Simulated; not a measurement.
BAs (F-43m) under biaxial stress in (001) (compression positive): band gap by PBE with spin-orbit coupling, rigid bands (plane waves, PAW). The unloaded cell, whose axes the loads refer to:

```yaml
crystal:
  lattice:
    - [0.00000, 2.38394, 2.38394]
    - [2.38394, 0.00000, 2.38394]
    - [2.38394, 2.38394, 0.00000]
  atoms:
    - { symbol: B, position: [0.00000, 0.00000, 0.00000] }
    - { symbol: As, position: [0.25000, 0.25000, 0.25000] }
```

| biaxial stress in (001) (compression positive) (GPa) | volume per atom (Å³) | band gap (eV) |
|---|---|---|
| -6.4 | 13.99 | 0.70 |
| -3.2 | 13.76 | 0.92 |
| 0 | 13.55 | 1.12 |
| 9.6 | 12.99 | ? |

Q: Fit a straight line to band gap against the load over the rows given, and predict the row at 9.6 GPa.

A: The means are x̄ = -3.200 GPa and ȳ = 0.9133; Σ(x − x̄)(y − ȳ) = 1.344 and Σ(x − x̄)² = 20.48, so the slope is 65.6 meV per GPa, and the rows given lie within 6.7 meV of the line. At 9.6 GPa the line gives 1.75 eV; the calculation gives 0.75 eV, 130 % from it, so the trend bends or changes character over this range.

 Stresses and pressures are the targets of the relaxation. Gaps are resolved to about 0.01 eV. The structure type is held at every load. Geometry: cell and atoms relaxed with PBEsol.
